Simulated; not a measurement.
## SiC: alloy series

The reference is SiC in the wurtzite structure (space group P6_3mc, No. 186; a = 3.076 Å, c = 5.048 Å).

The other end (x = 1) is PtC in the wurtzite structure (space group P6_3mc, No. 186; a hypothetical phase, not in the database extracts checked): 12.72 Å³/atom, gap zero; this end may not be an ambient phase.

Pt replaces a fraction x of Si; each row is one arrangement (x, atoms in the cell, starting space group or random), fully relaxed.

Calculations: DFT with PBEsol, PAW potentials and a 420 eV plane-wave cutoff, no spin-orbit coupling, earlier PAW set.

Notes on the quantities. mixing energy: to 0.01 eV only: unlike meshes or grids; against an end that may be hypothetical; deviation of the volume from the linear: Vegard-type) interpolation.

| variant | mixing energy | deviation of the volume from the linear | density |
|---|---|---|---|
| base | – | – | 3.22 g/cm³ |
| x(Pt) = 0.25, 8 atoms, P3m1 | +0.07 eV/atom | -0.6 % | 6.25 g/cm³ |
| x(Pt) = 0.5, 8 atoms, Pmn2_1 | +0.14 eV/atom | -1.1 % | 9.00 g/cm³ |
| x(Pt) = 0.5, 4 atoms, P3m1 | +0.10 eV/atom | -1.3 % | 9.02 g/cm³ |
| x(Pt) = 0.5, 8 atoms, P3m1 | +0.06 eV/atom | +0.2 % | 8.88 g/cm³ |

These are small ordered cells, not random alloys; other orderings at the same x differ. No phonon test of stability was made. The final runs are not spin-polarised. PtSi3C4 has a high density of states at the Fermi level and may be magnetic at this level.
